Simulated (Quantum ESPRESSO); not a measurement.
Input and output of a self-consistent single point for CsPbI3 (yellow non-perovskite δ phase, Pnma, 20 atoms in the cell) (Quantum ESPRESSO)

Method: PBE, GBRV 1.5 ultrasoft (PBE) pseudopotentials (plane waves; Quantum ESPRESSO 7.5).

Input:

```fortran
&CONTROL
    calculation = 'scf',
    prefix = 'CsPbI3',
    outdir = './tmp',
    pseudo_dir = './',
    tprnfor = .true.,
    tstress = .true.,
/
&SYSTEM
    ibrav = 0,
    nat = 20,
    ntyp = 3,
    ecutwfc = 40,
    ecutrho = 200,
    occupations = 'fixed',
    nbnd = 94,
/
&ELECTRONS
    conv_thr = 1.0d-9,
    mixing_beta = 0.4,
/
ATOMIC_SPECIES
Cs   132.9055  cs_pbe_v1.uspp.F.UPF
Pb   207.2000  pb_pbe_v1.uspp.F.UPF
I    126.9045  i_pbe_v1.uspp.F.UPF
CELL_PARAMETERS {angstrom}
  10.4906930000     0.0000000000     0.0000000000
   0.0000000000     4.7744330000     0.0000000000
   0.0000000000     0.0000000000    17.7607320000
ATOMIC_POSITIONS {crystal}
Cs    0.0812800000    0.7500000000    0.6721200000
Cs    0.9187200000    0.2500000000    0.3278800000
Cs    0.4187200000    0.2500000000    0.1721200000
Cs    0.5812800000    0.7500000000    0.8278800000
Pb    0.1618500000    0.2500000000    0.9392200000
Pb    0.8381500000    0.7500000000    0.0607800000
Pb    0.3381500000    0.7500000000    0.4392200000
Pb    0.6618500000    0.2500000000    0.5607800000
I     0.3372100000    0.7500000000    0.0020400000
I     0.6627900000    0.2500000000    0.9979600000
I     0.1627900000    0.2500000000    0.5020400000
I     0.8372100000    0.7500000000    0.4979600000
I     0.0292700000    0.2500000000    0.1123100000
I     0.9707300000    0.7500000000    0.8876900000
I     0.4707300000    0.7500000000    0.6123100000
I     0.5292700000    0.2500000000    0.3876900000
I     0.2963200000    0.2500000000    0.7873100000
I     0.7036800000    0.7500000000    0.2126900000
I     0.2036800000    0.7500000000    0.2873100000
I     0.7963200000    0.2500000000    0.7126900000
K_POINTS {automatic}
2 3 1  0 0 0
```

The program printed (abridged):

```
     Message from routine setup:
     using ibrav=0 with symmetry is DISCOURAGED, use correct ibrav instead
     G-vector sticks info
     --------------------
     sticks:   dense  smooth     PW     G-vecs:    dense   smooth      PW
     Sum        2849    2271    623               286667   205101   29245

     bravais-lattice index     =            0
     lattice parameter (alat)  =      19.8245  a.u.
     unit-cell volume          =    6003.2087 (a.u.)^3
     number of atoms/cell      =           20
     number of atomic types    =            3
     number of electrons       =       176.00
     number of Kohn-Sham states=           94
     kinetic-energy cutoff     =      40.0000  Ry
     charge density cutoff     =     200.0000  Ry
     scf convergence threshold =      1.0E-09
     mixing beta               =       0.4000
     number of iterations used =            8  plain     mixing
     Exchange-correlation= SLA  PW   PBE  PBE
                           (   1   4   3   4   0   0   0)

     crystal axes: (cart. coord. in units of alat)
               a(1) = (   1.000000   0.000000   0.000000 )
               a(2) = (   0.000000   0.455111   0.000000 )
               a(3) = (   0.000000   0.000000   1.692999 )

     reciprocal axes: (cart. coord. in units 2 pi/alat)
               b(1) = (  1.000000  0.000000  0.000000 )
               b(2) = (  0.000000  2.197265  0.000000 )
               b(3) = (  0.000000  0.000000  0.590668 )

     ./cs_pbe_v1.uspp.F.UPF
     Pseudo is Ultrasoft + core correction, Zval =  9.0
     Using radial grid of  905 points,  6 beta functions with:
     Q(r) pseudized with  6 coefficients,  rinner =    1.500   1.500   1.500
                                                       1.500   1.500

     ./pb_pbe_v1.uspp.F.UPF
     Pseudo is Ultrasoft + core correction, Zval = 14.0
     Using radial grid of  899 points,  6 beta functions with:
   [... lines left out ...]
        14        I      tau(  14) = (   0.9707300   0.3413335   1.5028582  )
        15        I      tau(  15) = (   0.4707300   0.3413335   1.0366402  )
        16        I      tau(  16) = (   0.5292700   0.1137778   0.6563588  )
        17        I      tau(  17) = (   0.2963200   0.1137778   1.3329150  )
        18        I      tau(  18) = (   0.7036800   0.3413335   0.3600839  )
        19        I      tau(  19) = (   0.2036800   0.3413335   0.4864155  )
        20        I      tau(  20) = (   0.7963200   0.1137778   1.2065834  )

     number of k points=     4
                       cart. coord. in units 2pi/alat
        k(    1) = (   0.0000000   0.0000000   0.0000000), wk =   0.3333333
        k(    2) = (   0.0000000   0.7324216   0.0000000), wk =   0.6666667
        k(    3) = (  -0.5000000   0.0000000   0.0000000), wk =   0.3333333
        k(    4) = (  -0.5000000   0.7324216   0.0000000), wk =   0.6666667

     Dense  grid:   286667 G-vectors     FFT dimensions: (  90,  48, 160)

     Smooth grid:   205101 G-vectors     FFT dimensions: (  80,  40, 144)

     Initial potential from superposition of free atoms

     starting charge     175.8318, renormalised to     176.0000

     negative rho (up, down):  6.799E-02 0.000E+00
     Self-consistent Calculation

     iteration #  1     ecut=    40.00 Ry     beta= 0.40
     Davidson diagonalization with overlap
     ethr =  1.00E-02,  avg # of iterations =  2.0

     Threshold (ethr) on eigenvalues was too large:
     Diagonalizing with lowered threshold

     Davidson diagonalization with overlap
     ethr =  2.71E-04,  avg # of iterations =  2.0

     negative rho (up, down):  6.489E-02 0.000E+00

     total energy              =   -1698.11962627 Ry
     estimated scf accuracy    <       0.44133974 Ry

     iteration #  2     ecut=    40.00 Ry     beta= 0.40
     Davidson diagonalization with overlap
     ethr =  2.51E-04,  avg # of iterations =  2.5

     negative rho (up, down):  6.492E-02 0.000E+00

     total energy              =   -1698.21652130 Ry
     estimated scf accuracy    <       0.06280767 Ry

     iteration #  3     ecut=    40.00 Ry     beta= 0.40
     Davidson diagonalization with overlap
     ethr =  3.57E-05,  avg # of iterations =  3.0

     negative rho (up, down):  6.462E-02 0.000E+00

     total energy              =   -1698.22838273 Ry
     estimated scf accuracy    <       0.00856683 Ry

   [... 7 blocks of this kind left out ...]

     iteration # 11     ecut=    40.00 Ry     beta= 0.40
     Davidson diagonalization with overlap
     ethr =  4.96E-12,  avg # of iterations =  8.5

     negative rho (up, down):  6.515E-02 0.000E+00

     total energy              =   -1698.23023350 Ry
     estimated scf accuracy    <          1.8E-09 Ry

     iteration # 12     ecut=    40.00 Ry     beta= 0.40
     Davidson diagonalization with overlap
     ethr =  1.00E-12,  avg # of iterations =  3.0

     negative rho (up, down):  6.514E-02 0.000E+00
     End of self-consistent calculation

          k = 0.0000 0.0000 0.0000 ( 25535 PWs)   bands (ev):

   -16.8689 -16.8685 -16.8673 -16.8669 -12.4857 -12.4856 -12.4738 -12.4738
   -12.4683 -12.4683 -12.4667 -12.4667 -12.4577 -12.4577 -12.4553 -12.4553
   -12.4464 -12.4464 -12.4433 -12.4433 -12.4283 -12.4283 -12.4231 -12.4231
    -8.2789  -8.2517  -7.9695  -7.8912  -7.7946  -7.7917  -7.7774  -7.7567
    -7.5590  -7.5128  -7.5046  -7.4278  -3.7535  -3.7508  -3.7446  -3.7361
    -3.7120  -3.6720  -3.6455  -3.6444  -3.6441  -3.6414  -3.6300  -3.6276
    -3.4111  -3.3798  -3.3020  -3.1727   0.7329   0.9613   1.4027   1.5604
     1.5747   1.6728   1.7381   1.8363   1.8432   1.9593   1.9853   2.0246
     2.0986   2.3034   2.3704   2.4244   2.5350   2.5353   2.5586   2.5674
     2.5740   2.6048   2.7157   2.7239   2.7829   2.7842   2.8550   2.8859
     2.9188   2.9285   2.9577   3.0888   3.1297   3.1508   3.2099   3.4902
     6.2669   6.2710   6.2878   6.3404   7.1537   7.1542

          k = 0.0000 0.7324 0.0000 ( 25674 PWs)   bands (ev):

   -16.8582 -16.8580 -16.8570 -16.8568 -12.4903 -12.4903 -12.4893 -12.4893
   -12.4744 -12.4744 -12.4696 -12.4696 -12.4474 -12.4474 -12.4465 -12.4465
   -12.4437 -12.4436 -12.4436 -12.4436 -12.4292 -12.4292 -12.4267 -12.4267
    -8.0204  -8.0028  -7.8207  -7.7860  -7.6655  -7.6573  -7.6497  -7.6332
    -7.5351  -7.5294  -7.5272  -7.5084  -3.8714  -3.8575  -3.8283  -3.7988
    -3.7502  -3.7393  -3.7332  -3.7151  -3.7062  -3.7046  -3.6881  -3.6765
    -3.6565  -3.6556  -3.5527  -3.5010   0.8313   0.8669   0.9044   0.9136
     1.1183   1.1895   1.3808   1.4227   1.4366   1.5289   1.6845   1.7558
     1.9594   2.1169   2.1863   2.3246   2.3300   2.3589   2.4344   2.4948
     2.5182   2.5298   2.5732   2.6035   2.6322   2.6424   2.7109   2.7496
     2.8847   2.9175   2.9393   3.0061   3.0576   3.3082   3.3299   3.5417
     6.9661   6.9771   7.1401   7.1916   7.2942   7.4548

   [... 2 blocks of this kind left out ...]

     highest occupied, lowest unoccupied level (ev):     3.5417    6.0821

!    total energy              =   -1698.23023351 Ry
     estimated scf accuracy    <          4.1E-10 Ry

   [... lines left out ...]
     atom    9 type  3   force =     0.00525094    0.00000000    0.00294191
     atom   10 type  3   force =    -0.00525094   -0.00000000   -0.00294191
     atom   11 type  3   force =    -0.00525094   -0.00000000    0.00294191
     atom   12 type  3   force =     0.00525094    0.00000000   -0.00294191
     atom   13 type  3   force =     0.00412960   -0.00000000    0.00420718
     atom   14 type  3   force =    -0.00412960    0.00000000   -0.00420718
     atom   15 type  3   force =    -0.00412960   -0.00000000    0.00420718
     atom   16 type  3   force =     0.00412960   -0.00000000   -0.00420718
     atom   17 type  3   force =     0.00434982    0.00000000   -0.00765230
     atom   18 type  3   force =    -0.00434982    0.00000000    0.00765230
     atom   19 type  3   force =    -0.00434982    0.00000000   -0.00765230
     atom   20 type  3   force =     0.00434982   -0.00000000    0.00765230

     Total force =     0.026867     Total SCF correction =     0.000060

     negative rho (up, down):  6.514E-02 0.000E+00
          total   stress  (Ry/bohr**3)                   (kbar)     P=       13.88
   0.00009167   0.00000000   0.00000000           13.48        0.00        0.00
   0.00000000   0.00009456   0.00000000            0.00       13.91        0.00
   0.00000000   0.00000000   0.00009687            0.00        0.00       14.25

   JOB DONE.
```

The run converged in 12 iterations.

The starting cell comes from a database of computed structures (which also holds hypothetical and non-ambient phases and stackings), without a prior relaxation at this level. Its lattice was rescaled by a random factor within 2.5 % of one. Spin-orbit coupling is off.

Cost on one core of a shared machine: roughly 7 min.
